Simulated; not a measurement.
CdS (model structure, started from the PtS type, P4₂/mmc, No. 131, 4 atoms in the cell): properties by level of theory

```
level (code)         equilibrium lattice constant a (Å)  c axis length (Å)  enthalpy of formation (eV/atom)
-------------------  ----------------------------------  -----------------  -------------------------------
PBE                                      3.901              7.028                           -0.344
PBEsol                                   3.821              6.935                           -0.305
PBE-D3(BJ)                               3.825              7.001                           -0.318
```

The program's density-functional and Hartree–Fock values are scalar-relativistic unless marked +SOC, with PAW data made under PBE.

Static lattice: no zero-point or thermal effects.

A model structure was made by putting elements into a prototype or built by hand; it is no filed structure, need not be a known phase, and can be a saddle point held by its symmetry.

The program is a first-principles code.
